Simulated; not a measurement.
**What uniaxial strain ε_xx = −1.58 % does to Be12Mo**

Consider Be12Mo (space group I4/mmm, No. 139; a = 7.182 Å, c = 4.182 Å; a cell from a computed database, its experimental status unchecked). Axes: x, y, z lie along a, b, c of the conventional cell.

The change: the cell is compressed by 1.58 % along x with no lateral relaxation, atoms relaxed at fixed cell.

Level of theory: Kohn–Sham DFT with the PBEsol functional, run with PAW and 420 eV plane waves, spin-orbit coupling left out. Settings: 10×10×10 k-points, 0.05 eV Fermi–Dirac smearing.

Volume per atom: 8.17 Å³ (base 8.30 Å³)
Shortest interatomic distance: 2.072 Å (base 2.091 Å)
Energy relative to the base (free energy F): +2.7 meV/atom
Pressure (mean of the normal stresses, compression positive): 2.4 GPa (base 0.0 GPa)
Band gap: zero (base zero)
Stress (xx, yy, zz, yz, xz, xy; compression positive): (6.6, 0.0, 0.7, 0.0, 0.0, 0.0) GPa (rough)

Without a gap, meshes like the base's 10×10×10 leave anisotropic stresses uncertain by several tenths of a GPa, and small strain energies with them. Whether these cells are dynamically stable was not tested. The base started in C2/m and relaxed to I4/mmm at this level. The final runs are not spin-polarised. The density of states at the Fermi level is low, about 0.14 states/eV per atom in both cells, which gives no hint of magnetism.
